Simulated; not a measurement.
**A computed series for WC: response to strain**

The parent structure is WC (space group P-6m2, No. 187; a = 2.9226 Å, c = 2.8464 Å; relaxed with 0.1 eV smearing). Axes: x lies along a and z along c of the hexagonal cell.

Strains are applied to the cell and any free atomic positions relax; under biaxial strain the out-of-plane vector relaxes too; under stress the whole cell relaxes.

Calculations: PBE (PAW, scalar-relativistic without spin-orbit coupling), earlier PAW set.

Notes on the quantities. pressure: mean of the normal stresses, compression positive.

```csv
variant,pressure,volume per atom,space group
base,0.0 GPa,10.53 Å³,P-6m2 (No. 187)
"biaxial strain −4.18 %, plane normal [001], relaxed out of plane",28.8 GPa,9.83 Å³,P-6m2 (No. 187)
"biaxial strain −1.64 %, plane normal [001], relaxed out of plane",10.2 GPa,10.25 Å³,P-6m2 (No. 187)
"biaxial strain +3.91 %, plane normal [001], relaxed out of plane",?,?,P-6m2 (No. 187)
uniaxial strain ε_yy = −0.49 %,1.8 GPa,10.48 Å³,Amm2 (No. 38)
"uniaxial stress, 0.5 GPa compression along x",–,10.52 Å³,Amm2 (No. 38)
```

Task: Some entries are withheld; estimate them.

Result: 
- biaxial strain +3.91 %, plane normal [001], relaxed out of plane, pressure: -18.9 GPa
- biaxial strain +3.91 %, plane normal [001], relaxed out of plane, volume per atom: 11.22 Å³

Beyond what the load breaks, stability against distortions was not tested. All final runs are without spin polarisation.
